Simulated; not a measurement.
Faces of hcp Os in 1x1 cells, as slabs relaxed from ideal cuts; for each face the lowest of the symmetric, stoichiometric cuts and spin starts that were computed. The slabs keep the symmetry of their cuts; real faces may buckle, or reconstruct in larger cells. No spin-orbit coupling, no Hubbard U.

Computed with PBE (plane waves to 420 eV, PAW).

| face | cell area (Å²) | outermost plane spacing of the ideal cut (Å) | γ unrelaxed (J/m²) | γ relaxed (J/m²) | work function, top face (eV) |
|---|---|---|---|---|---|
| (0001) | 6.57 | 2.17 | 3.09 | … | 5.31 |
| (10-10) | 11.97 | 0.80 | 3.56 | 3.43 | … |
| (10-11) | 13.66 | 0.35 | 3.62 | 3.47 | 5.24 |
| (10-12) | 17.77 | 1.07 | 3.86 | 3.62 | 4.85 |
| (11-20) | 20.73 | 1.38 | 4.34 | 4.14 | 4.78 |
| (11-21) | 21.75 | 0.66 | 4.23 | 3.98 | 4.68 |
| (11-22) | 24.55 | 1.16 | 4.03 | 3.81 | 4.94 |
| (20-21) | 24.83 | 0.19 | 3.71 | 3.57 | … |
| (21-30) | 31.67 | 0.30 | 4.20 | 4.00 | 4.85 |
| (21-31) | 32.35 | 0.15 | 4.18 | 3.97 | 4.73 |
| (21-32) | 34.29 | 0.28 | 4.11 | 3.88 | 4.85 |

Problem. Fill in the missing entries.

Solution. 
- (0001), γ relaxed (J/m²): 2.96
- (10-10), work function, top face (eV): 5.07
- (20-21), work function, top face (eV): 5.16
